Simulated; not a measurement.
Step 2 of the relaxation of Cu on the Ga site in chalcopyrite CuGaSe2, charge 0: positions (Å) and forces (eV/Å). The numbers are results of PBE, PAW (plane waves to 420 eV), not measurements. 2×2×2 shifted k-points, no spin polarisation. The relaxation began from host sites, with small random moves.

```
64
Lattice="11.3397 0.0000 0.0000 0.0000 11.3397 0.0000 0.0000 0.0000 11.2672" Properties=species:S:1:pos:R:3:forces:R:3 pbc="T T T"
Cu    -0.0019    -0.0006    -0.0013    0.0099    0.0008    0.0398
Cu    -0.0036     2.8077     2.8696   -0.1216   -0.0165   -0.0953
Cu     2.7928    -0.0099     8.4188    0.0912    0.1295    0.0588
Cu     2.8336     2.8236     5.6464   -0.0796   -0.1036    0.1247
Cu     0.0102     0.0515     5.6028   -0.0590   -0.2040    0.0915
Ga     0.0703     2.8170     8.4151    0.0086   -0.1144   -0.0234
Ga     2.8180    -0.0693     2.8561   -0.1390   -0.0264    0.0352
Ga     2.8224     2.8117     0.0131   -0.0142    0.0412   -0.0170
Se     1.3843     1.4007     1.4323   -0.0004   -0.0099    0.0021
Se     1.4119     4.1997     4.2374    0.0547    0.0721    0.0013
Se     1.4208     4.2923     9.8720    0.0267    0.0196    0.0534
Se     1.4287     1.3707     7.0188    0.0644    0.1603   -0.0863
Se     4.2079     4.2550     7.0461    0.0086    0.0043    0.0084
Se     4.2488     1.3790     9.8535   -0.0244   -0.0851   -0.0178
Se     4.2384     1.4369     4.2212    0.0795    0.0301    0.0347
Se     4.2832     4.2478     1.4081    0.0061    0.0104    0.0365
Cu     0.0031     5.6648     0.0217   -0.0155   -0.0095   -0.0113
Cu     0.0045     8.4699     2.8469    0.1547    0.2214   -0.0251
Cu     2.8265     5.6853     8.4581   -0.0059   -0.0129   -0.0096
Cu     2.8098     8.5208     5.6190   -0.0049    0.0425   -0.0800
Ga    -0.0098     5.6653     5.6372    0.0317    0.0284    0.0553
Ga    -0.0422     8.5386     8.3981   -0.1512    0.0654    0.0654
Ga     2.8347     5.6685     2.8338    0.0062   -0.0237   -0.0215
Ga     2.8249     8.5178    -0.0078    0.0319    0.0317    0.0082
Se     1.3863     7.0873     1.4136   -0.0157   -0.0325   -0.0028
Se     1.3841     9.9080     4.2629   -0.0495   -0.0413   -0.0667
Se     1.4056     9.9623     9.8464   -0.0235   -0.0657    0.0307
Se     1.4408     7.1056     7.0442    0.0415   -0.1370   -0.0480
Se     4.2064     9.9241     7.0397    0.0512   -0.0455   -0.0039
Se     4.2529     7.0572     9.8600    0.0406   -0.0192    0.0054
Se     4.2551     7.1296     4.2328   -0.0033   -0.0137    0.0209
Se     4.2965     9.9204     1.4050    0.0379   -0.0279   -0.0772
Cu     5.6791     0.0021    -0.0087   -0.0344   -0.0102   -0.0028
Cu     5.6618     2.8266     2.8156   -0.0062    0.0124    0.0213
Cu     8.5751    -0.0076     8.4510   -0.1604   -0.1022   -0.0351
Cu     8.5075     2.8173     5.6269    0.0813   -0.0444   -0.1070
Ga     5.6747    -0.0025     5.6313   -0.0084    0.0069   -0.0335
Ga     5.6714     2.8272     8.4437    0.0029    0.0126   -0.0062
Ga     8.5220     0.0486     2.8282    0.0997    0.0174    0.1289
Ga     8.5213     2.8172    -0.0088   -0.0594    0.0054    0.0185
Se     7.0438     1.4178     1.4058   -0.0211    0.0409   -0.1069
Se     7.0881     4.2118     4.2280   -0.0329   -0.0155    0.0061
Se     7.0911     4.2820     9.8583   -0.0154    0.0025    0.0129
Se     7.1389     1.4086     7.0443   -0.0261   -0.0125    0.0557
Se     9.8974     4.2332     7.0489   -0.0284    0.0450   -0.0227
Se     9.9415     1.3837     9.8473    0.0720    0.0798    0.0380
Se     9.9371     1.4212     4.2489   -0.0774    0.1066    0.0065
Se     9.9546     4.2432     1.4194    0.0966   -0.0217    0.0115
Cu     5.6738     5.6626     0.0094   -0.0055    0.0213   -0.0277
Cu     5.6769     8.5026     2.8208    0.0025    0.0251   -0.0037
Cu     8.5103     5.6608     8.4542    0.0158    0.0089    0.0022
Cu     8.5208     8.5331     5.6511    0.0307    0.0098    0.0965
Ga     5.6692     5.6642     5.6374    0.0040    0.0187   -0.0109
Ga     5.6782     8.5093     8.4437   -0.0220   -0.0049   -0.0059
Ga     8.5059     5.6679     2.8201   -0.0193    0.0431    0.0083
Ga     8.5310     8.5082    -0.0046   -0.0075    0.0124    0.0335
Se     7.0571     7.0952     1.4054    0.0062   -0.0401    0.0103
Se     7.1039     9.8928     4.2233   -0.0700    0.0067   -0.0261
Se     7.0965     9.9602     9.8581    0.0345    0.0400   -0.0274
Se     7.1336     7.0824     7.0391    0.0045    0.0103   -0.0026
Se     9.9020     9.9614     7.0119    0.1453    0.0215   -0.1195
Se     9.9330     7.0386     9.8657    0.0309    0.0338   -0.0293
Se     9.9236     7.1375     4.2302   -0.1058   -0.1239    0.0496
Se     9.9601     9.9297     1.4253    0.0360   -0.0742   -0.0187
```

The cell's energy here lies 0.050 eV above the relaxed end, reached after 4 steps.
